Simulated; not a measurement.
Symmetric slabs, relaxed from ideal cuts in 1x1 cells, of elemental solids: surface energy (J/m²) by functional, in the program (plane waves, PAW). All structures are PBE's; the other columns are single points with references at the same level. No spin-orbit coupling, Hubbard U or dispersion. The thin Zn (10-10) slab left the hcp structure as it relaxed: its paired layers, 0.76 Å apart in the ideal cut, merged into flat ones through the whole slab. Its values thus hold the energy of that change as well as that of the surface. The rows are a random draw from the class, without slabs that broke up, higher cuts of a face and adsorbates that left their site.

```csv
system,PBE (J/m²),r2SCAN (J/m²)
"hcp Mg (11-21), ideal cut with outer spacing 0.76 Å",0.75,?
"hcp Hf (0001), ideal cut with outer spacing 2.53 Å",1.73,1.95
"hcp Zn (10-10), ideal cut with outer spacing 0.76 Å",0.58,0.84
"hcp Zn (0001), ideal cut with outer spacing 2.54 Å",0.30,0.32
"hcp Y (11-20), ideal cut with outer spacing 1.83 Å",1.02,1.08
"hcp Zr (10-11), ideal cut with outer spacing 0.41 Å",1.59,1.73
"bcc Mo (311), ideal cut with outer spacing 0.48 Å",3.08,3.31
"hcp Ti (11-21), ideal cut with outer spacing 0.70 Å",2.02,2.18
```

**Question.** Fit a straight line y = a·x + b by least squares to the 7 complete rows (x: PBE (J/m²); y: r2SCAN (J/m²)).

**Answer.** the means are x̄ = 1.4743 and ȳ = 1.6300; Σ(x − x̄)² = 5.3400 and Σ(x − x̄)(y − ȳ) = 5.5858, so a = 1.046 and b = ȳ − a·x̄ = 0.088. The largest residual is 0.145, for Zn (10-10), the slab that left the hcp structure.

**Question.** What does the line predict for the withheld row, hcp Mg (11-21), ideal cut with outer spacing 0.76 Å, and what did the calculation give?

**Answer.** the line gives 0.87; the calculation gave 0.85, a miss of -0.02, well within the fitted rows' scatter.

The program is a first-principles code.
